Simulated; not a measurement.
Starting structure for N on the (0001) surface of wurtzite GaN (2x2 with 3 H on 4 top atoms; a constructed slab, bottom: 3 H on 4 bottom sites), one in a cell of 36 Å², started at the site 'top H #2'.

Host crystal: wurtzite GaN, with a band gap (PBE, scalar-relativistic without spin-orbit coupling).

```xyz
47
Lattice="6.4370 0.0000 0.0000 -3.2185 5.5746 0.0000 0.0000 0.0000 33.0000" Properties=species:S:1:pos:R:3 pbc="T T T"
N      1.6121     0.9274    10.7319
N      4.8248     0.9274    10.7315
N      0.0000     3.7197    10.7315
N      3.2184     3.7164    10.6575
Ga    -0.0001     1.8583    11.3569
Ga     3.2186     1.9411    11.3198
Ga    -1.6810     4.6039    11.3198
Ga     1.6809     4.6041    11.3201
N      0.0000     1.8582    13.3003
N      3.2185     1.8582    13.3003
N     -1.6092     4.6455    13.3003
N      1.6092     4.6455    13.3003
Ga     1.6092     0.9291    13.9466
Ga     4.8277     0.9291    13.9466
Ga     0.0000     3.7164    13.9466
Ga     3.2185     3.7164    13.9466
N      1.6071     0.9303    15.9103
N      4.8298     0.9281    15.9158
N      0.0018     3.7151    15.9158
N      3.2166     3.7175    15.9177
Ga     0.0022     1.8569    16.5711
Ga     3.2163     1.8573    16.5655
Ga    -1.6096     4.6478    16.5655
Ga     1.6095     4.6453    16.5782
N      0.0044     1.8557    18.5322
N      3.2140     1.8552    18.5289
N     -1.6089     4.6508    18.5289
N      1.6088     4.6457    18.5627
Ga     1.6097     0.9288    19.2310
Ga     4.8272     0.9582    19.1848
Ga    -0.0255     3.7023    19.1848
Ga     3.2438     3.7017    19.1831
N      1.6095     0.9289    21.1650
N      4.8277     0.9530    21.1682
N     -0.0208     3.7044    21.1682
N      3.2395     3.7042    21.1669
Ga     0.0237     1.8445    21.9307
Ga     3.1950     1.8447    21.9308
Ga    -1.6093     4.6725    21.9308
Ga     1.6095     4.6453    21.4380
H      1.5967     0.9364     9.7060
H      4.8403     0.9363     9.7056
H      0.0000     3.7019     9.7056
H     -0.0053     1.8613    23.4909
H      3.2239     1.8625    23.4909
H     -1.6103     4.6386    23.4909
N      3.2239     1.8625    24.5309
```

All values below come from PBE (plane waves to 420 eV, PAW).

Model: 47-atom slab, 13.8 Å thick at the start with caps and adatoms under the adsorbate (thin: gaps and levels are the slab's own), 4x4x1 mesh, Fermi-Dirac 0.01 eV, dipole correction, 23 atoms held, the rest relaxed; no symmetry held; spin-polarised, no spin-orbit, no U, no dispersion correction. Held atoms (counted from 1): 1, 2, 3, 4, 5, 6, 7, 8, 9, 10, 11, 12, 13, 14, 15, 16, 17, 18, 19, 20, 41, 42, 43.

Q: Which atoms move most when this structure relaxes, how far, and what energy is gained?

A: the energy falls by 4.13 eV; the adsorbate took H from the surface, giving HN. The run ends with a moment of 1.0 μB a cell. At the end it is bonded to 2 Ga. In PBE it is, or lies within 0.03 eV of, the lowest of the starts that converged. Moves over a fifth of the largest (Å, atoms counted from 1):

| atom | Δx | Δy | Δz |
|---|---|---|---|
| N47 | -0.91 | 1.33 | -1.36 |
| H45 | -0.31 | 1.68 | 0.44 |

Path of the relaxation:

```json
[
 {"step": "1", "E − E_final (eV)": "4.134"},
 {"step": "6", "E − E_final (eV)": "3.176"},
 {"step": "10", "E − E_final (eV)": "0.602"},
 {"step": "16", "E − E_final (eV)": "0.400"},
 {"step": "20", "E − E_final (eV)": "0.395"},
 {"step": "25", "E − E_final (eV)": "0.141"},
 {"step": "29", "E − E_final (eV)": "0.023"},
 {"step": "36", "E − E_final (eV)": "0.000"}
]
```
